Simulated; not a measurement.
Ag: energy against volume

Ag (fcc, Fm-3m, 17.284 Å³/atom at rest, cube axes along x, y and z) under an equal strain ε along all three axes. r2SCAN in a plane-wave DFT program (PAW, default set), 500 eV, 28×28×28 Γ-centred mesh, Fermi-Dirac smearing 0.10 eV; ions are relaxed within the symmetry of each cell.

Here V stands for volume and E for E less E0.

| volume (Å³/atom) | E less E0 (meV/atom) | pressure (GPa) |
|---|---|---|
| 16.268 | 21.74 | 7.43 |
| 16.518 | 11.88 | 5.32 |
| 16.771 | 5.10 | 3.39 |
| 17.026 | 1.21 | 1.62 |
| 17.284 | 0.00 | 0.00 |
| 17.545 | 1.29 | -1.48 |
| 17.808 | 4.90 | -2.82 |
| 18.074 | 10.68 | -4.04 |
| 18.342 | 18.46 | -5.15 |
| 18.887 | ? | ? |

**Question.** Fit E against V with the third-order Birch-Murnaghan form, a cubic in V^(-2/3), and predict the withheld value at V = 18.887.

**Answer.** With u = V^(-2/3) - 0.150, the rows have u = 0.005756, 0.004180, 0.002626, 0.001098, -0.000410, -0.001897, -0.003359, -0.004801, -0.006219. Least squares gives E = 0.072 + 414.8·u + 562751·u² + 3326002·u³. Residuals (row less fit): 0.001, -0.001, -0.002, 0.000, 0.004, 0.002, -0.002, -0.004, 0.003; standard error 0.003 (degrees of freedom: 5). Its minimum lies at u = -0.000370, so V0 = (0.149630)^(-3/2) = 17.28. There d²E/du² = 1118000, so B0 = (4/9) × 17.28^(-7/3) × 1118000 × 0.160218 = 103 GPa (the last factor turns the table's units into GPa). At the withheld row, u = -0.008998, so E = 0.072 + 414.8 × (-0.008998) + 562751 × (-0.008998)² + 3326002 × (-0.008998)³ = 39.479 meV/atom. The calculation gives 39.49 meV/atom, 0.011 meV/atom above the prediction (0.0 % of the range of E in the table). The row lies outside the fitted rows, so this is an extrapolation. The fitted rows scatter only by rounding.

In a metal these values are sensitive to mesh and smearing; energies are taken to zero smearing, stresses follow the free energy. Other structures, which can take over under pressure, weren't tried. Rows are the converged runs of the series near zero and its far end; series whose fitted rows scatter by over a few per cent of the range, as at a crossing or softening among them, aren't shown in this form.
